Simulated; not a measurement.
Input and output of a self-consistent single point for CdI₂ (P6_3mc, 6 atoms in the cell) (unnamed code).

Method: PBE0, default PAW files made with PBE (plane waves; the unnamed code).

```yaml
crystal:
  lattice:
    - [4.31893, 0.00000, 0.00000]
    - [-2.15947, 3.74031, 0.00000]
    - [0.00000, 0.00000, 14.73055]
  atoms:
    - { symbol: Cd, position: [0.33333, 0.66667, 0.50004] }
    - { symbol: Cd, position: [0.66667, 0.33333, 0.00004] }
    - { symbol: I, position: [0.00000, 0.00000, 0.61789] }
    - { symbol: I, position: [0.00000, 0.00000, 0.11789] }
    - { symbol: I, position: [0.66667, 0.33333, 0.38208] }
    - { symbol: I, position: [0.33333, 0.66667, 0.88208] }
```

Reference input (self-consistent single point, DFT, PBE0, plane waves, default PAW files made with PBE): basis.ecutwfc = 30.9 Ry; kpoints.mp_grid.grid = 4 4 1; hamiltonian.xc = pbe0; hamiltonian.pseudopotentials = {kind: paw} (the program's default PAW files); scf.occupations.method = gaussian; scf.occupations.width = 0.0037 Ry. This run's input differs from it in these lines:

Unnamed-code input:
```diff
@@ -14,3 +14,3 @@
 basis:
-  ecutwfc: 30.9 Ry
+  ecutwfc: 27.9 Ry
 kpoints:
```

Output, abridged:

```
   [... inner SCF lines left out ...]
SCF 1 stopped early in 3 iterations: F = -46564.029327 eV  dr2 = 7.88e-5
Functional: x = 0.75 pbe(κ = 0.804, μ = 0.2195149727645171) + 0.25 exact, c = pbe(β = 0.06672455060314922)
Exchange kernel: α = 0.2500, full range, Wigner–Seitz truncation, v(0) = 8392.5693 eV·Å³, q-mesh 4×4×1, nearest image of the exchange supercell L = 14.73 Å, …
SCF 2 stopped early in 7 iterations: F = -46585.650654 eV  dr2 = 4.94e-6
hybrid outer 1: dexx = +3.832e-2 eV, tail = 1.17e-4 eV
   [... lines left out ...]
hybrid outer 2: dexx = +2.140e-6 eV, tail = 1.17e-7 eV, Δε = 4.11e-3 eV (about 1.71e-4 eV left of the loop's levels), ΔF = 1.81e-2 eV/Å (tail 3.46e-3)
Exchange kernel: α = 0.2500, full range, Wigner–Seitz truncation, v(0) = 8392.5693 eV·Å³, q-mesh 4×4×1, nearest image of the exchange supercell L = 14.73 Å, …
SCF 4 converged in 2 iterations: F = -46585.650628 eV  dr2 = 5.10e-10
hybrid outer 3: dexx = +1.607e-9 eV, tail = 1.29e-9 eV, Δε = 1.70e-4 eV (about 3.29e-5 eV left of the loop's levels), ΔF = 4.97e-4 eV/Å (tail 3.56e-4)
hybrid SCF converged: 3 outer / 14 inner (+3 warm-up), last move |dexx| = 1.61e-9 eV, tail = 1.29e-9 eV
Stability not checked (fock_operator)
Free energy (F): -46585.650628 eV
Frozen-core exchange: fock
Internal energy: -46585.650628 eV  (E = F + TS)
E sigma→0 (E₀):  -46585.650628 eV
Fermi energy:    5.834938 eV
--- Forces (eV/Å), atoms counted from 1 ---
  atom   1  Cd    -0.00000000     0.00000000    -0.00273953
  atom   2  Cd    -0.00000000    -0.00000000    -0.00273953
  atom   3  I      0.00000000    -0.00000000    -0.24201662
  atom   4  I      0.00000000     0.00000000    -0.24201662
  atom   5  I      0.00000000     0.00000000     0.24475791
  atom   6  I      0.00000000    -0.00000000     0.24475791
--- Stress (GPa, compression-positive) ---
       -0.663215       0.000000      -0.000000
        0.000000      -0.663215       0.000000
       -0.000000       0.000000      -0.902295
  P = ⅓ Tr σ = -0.7429 GPa (-7.429 kbar)
  The stress holds the Pulay correction. Without it, at fixed plane waves, as pw.x and ABINIT print it: P = -0.7724 GPa
```

The run converged, with 17 iterations in all over 4 SCF loops. Against the reference run the free energy rises by 1.8 meV/atom, the pressure moves little (-0.75 to -0.74 GPa), the largest force stays at 0.245 eV/Å and the gap on the mesh stays at 3.965 eV.

The starting cell comes from a database of computed structures (which also holds hypothetical and non-ambient phases and stackings), without a prior relaxation at this level. Its lattice was rescaled by a random factor within 2.5 % of one. Spin-orbit coupling is off. The unnamed code's pressure includes its estimate of the finite-basis (Pulay) stress. The cutoff lies below the one recommended for these files.

Cost on one core of a shared machine: roughly 70 s.
